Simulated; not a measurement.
Base system: TlBr in the zinc blende structure (space group F-43m, No. 216; a = 7.502 Å; a hypothetical phase, not in the database extracts checked).

(Cell as relaxed with PBE.)

Levels (PAW): PBE (420 eV, no SOC); PBEsol (420 eV, scalar-relativistic without spin-orbit coupling).

Each level relaxes its own structure.

```
base                      PBE    PBEsol
-------------------  --------  --------
volume per atom      52.77 Å³  48.84 Å³
lattice parameter a   7.502 Å   7.311 Å
band gap              2.95 eV   2.76 eV
```

One thing is altered: F replaces 66.7 % of the Br, ordered in a cell of 6 atoms (starting symmetry Imm2) and fully relaxed.

```tsv
quantity	PBE	PBEsol
deviation of the volume from the linear (Vegard-type) interpolation	-21.6 %	-22.9 %
band gap	2.32 eV	1.94 eV
mixing energy (against an end that may be hypothetical)	-31 meV/atom	-66 meV/atom
shortest interatomic distance	2.715 Å	2.647 Å
shift of the gap caused by the change	-0.63 eV	-0.83 eV
```

PBE's deviation of the volume from the linear interpolation lies 1.25 percentage points above PBEsol's; PBE's band gap lies 0.385 eV above PBEsol's; PBE's mixing energy lies 35 meV/atom above PBEsol's; PBE's shortest interatomic distance lies 0.068 Å above PBEsol's (2.6 %); PBE's shift of the gap caused by the change lies 0.20 eV above PBEsol's. Neither level is exact; PBEsol is the comparison here, not a measurement.

Each cell is one ordered arrangement of few atoms, which overstates ordering effects compared with a random alloy. Spin-orbit coupling, missing from the scalar runs, can matter with Tl. Stability against distortions was not tested. At both levels the mixed cell left the zinc blende structure on relaxing and ended in another one (Immm). The volume deviation, mixing energy and gap shift thus contain this change of structure, and aren't those of a zinc blende alloy.
